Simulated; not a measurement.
## A computed series for P: response to strain and stress

Base system: P in the black-P type structure (space group Cmce, No. 64; a = 3.3022 Å, b = 10.6908 Å, c = 4.4667 Å). Axes: x, y, z lie along a, b, c of the conventional cell.

Atoms relax in every strained cell; under biaxial strain the out-of-plane vector relaxes, under stress the whole cell.

Level of theory: r2SCAN+rVV10, PAW, cutoff 500 eV, without spin-orbit coupling.

Candidates:
(a) biaxial strain −3.48 %, plane normal [001]
(b) isotropic strain −1.65 %
(c) biaxial strain +0.48 %, plane normal [001]
(d) tensor shear ε_yz = +0.69 %

Before the change:

| Property | Value |
|---|---|
| Pressure | 0.0 GPa |

Problem. Order them by pressure, lowest first.

Solution. (c) biaxial strain +0.48 %, plane normal [001] (-0.4 GPa), (d) tensor shear ε_yz = +0.69 % (0.01 GPa), (b) isotropic strain −1.65 % (2.4 GPa), (a) biaxial strain −3.48 %, plane normal [001] (3.3 GPa)

Each relaxation kept the symmetry of its starting cell; stability was not tested.
